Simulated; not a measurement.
A periodic model of amorphous titania (Ti20O40):

```
TiO2
1.0
    9.16558     0.00476     0.08155
    0.00476     9.46629    -0.23866
    0.08155    -0.23866     9.08606
Ti O
20 40
Direct
  0.44591   0.49327   0.08070
  0.81511   0.79230   0.65094
  0.33814   0.10442   0.42952
  0.79445   0.17671   0.85123
  0.69088   0.46718   0.39404
  0.12915   0.55211   0.63477
  0.96888   0.07525   0.48765
  0.22323   0.06829   0.07016
  0.33943   0.68938   0.86507
  0.79787   0.83631   0.32757
  0.77434   0.51200   0.74706
  0.98389   0.78020   0.95437
  0.15384   0.38437   0.29371
  0.11296   0.19421   0.75145
  0.89409   0.21717   0.21402
  0.43810   0.87088   0.20980
  0.57736   0.15901   0.15209
  0.44671   0.03372   0.78925
  0.48210   0.72041   0.54711
  0.83340   0.56979   0.13283
  0.25697   0.99294   0.26214
  0.66433   0.83167   0.51294
  0.31449   0.62905   0.64537
  0.39674   0.81132   0.40426
  0.14058   0.67190   0.86495
  0.65552   0.65847   0.71611
  0.94468   0.41732   0.17572
  0.42782   0.09716   0.60941
  0.80574   0.62419   0.35128
  0.99226   0.19070   0.90632
  0.70410   0.28722   0.28495
  0.63669   0.52903   0.14864
  0.93151   0.62738   0.65997
  0.98283   0.25089   0.39639
  0.11301   0.21092   0.15446
  0.42068   0.51473   0.88657
  0.39034   0.72720   0.06979
  0.42689   0.84021   0.76216
  0.86446   0.60086   0.93470
  0.47199   0.29935   0.08688
  0.15375   0.07998   0.56328
  0.12654   0.37903   0.71182
  0.52072   0.55237   0.44568
  0.87269   0.87747   0.82737
  0.51396   0.07492   0.32010
  0.27288   0.13640   0.86509
  0.43992   0.01801   0.04885
  0.11259   0.51966   0.44195
  0.87004   0.02540   0.30040
  0.89164   0.14495   0.65889
  0.63687   0.84269   0.21519
  0.26859   0.48777   0.17891
  0.76291   0.13201   0.06103
  0.75697   0.41532   0.56730
  0.72948   0.35386   0.85494
  0.11535   0.92382   0.00395
  0.29414   0.28152   0.38921
  0.92025   0.75977   0.15367
  0.63615   0.06375   0.80986
  0.93315   0.87073   0.50621
```

Methods: PBE, scalar-relativistic without spin-orbit coupling; r2SCAN, scalar-relativistic without spin-orbit coupling; HSE06, scalar-relativistic without spin-orbit coupling. Neutral PBE cell, which sets geometry, pressure and energy: sampling: a 2×2×2 Γ-centred mesh; Fermi-Dirac width 0.02 eV; no spin polarisation. Exact exchange is cut at the faces of this 9 Å cell, which leaves hybrid gaps a finite-size error.

It comes from a melt-quench run on a machine-learned potential (CHGNet), relaxed afterwards by DFT. O atoms were pushed apart under 1.9 Å during the dynamics, to hinder bonds among them. The hot cell started wider than the set density and was brought back towards it in steps. It is the lowest in DFT energy of 8 quenches. It is a model cell: composition and starting density were chosen by hand, and all elements were melted together. No dispersion term was used. A short ab initio anneal came between quench and relaxation. Its density started from a set value of 3.37 and ended at 3.37 g/cm³. Cooling (nominally 120 K/ps over its main leg) ran many orders faster than in experiment, which tends to leave more defects and strain. One small periodic cell is one sample of the glass; other quenches scatter about these values. The volume was held where the preparation left it and the shape relaxed.

Task: Give the pressure, the energy against reference phases and the spacing of the highest filled and lowest empty levels.

Result: 
The pressure on a 2×2×2 Γ-centred mesh is 2.16 GPa. The largest force and stress component on that mesh (the relaxation ran on the zone centre alone) is 0.17 eV/Å and 2.2 GPa and the energy relative to anatase TiO2 (lowest mix at this level among the phases computed, not always the ambient ones) comes out as 0.121 eV/atom. The gap between localised states on a 2×2×2 Γ-centred mesh (PBE) comes out as 2.71 eV. The gap between localised states at the zone centre (PBE) is 2.80 eV. The gap between localised states at the zone centre (r2SCAN) comes out as 3.13 eV and the gap between localised states at the zone centre (HSE06) is 4.35 eV. The distance between the nearest levels spread over more than a fifth of the atoms or a third of the atoms of their main element (six at least) (PBE, zone centre) is 2.98 eV.

Task: At PBE and the zone centre, how localised are the states just below and above the Fermi level (participation number: the atoms over which a state spreads)?

Result: The highest filled state is spread over 7.5 atoms' worth, largest on O35, with weights by element (charge in smoothed Voronoi cells) O 0.90, Ti 0.10. The lowest empty state is spread over 6.6 atoms' worth, largest on Ti15, with weights by element (charge in smoothed Voronoi cells) Ti 0.82, O 0.18.

At PBE the levels at both edges of the gap are localised (band-tail or defect states).

Cut-offs for bonds: Ti-Ti 3.12 Å, Ti-O 2.52 Å, O-O 1.58 Å. Two cations that share two anions don't count as bonded, nor two that share one unless they lie closer than Ti-Ti 3.04 Å.
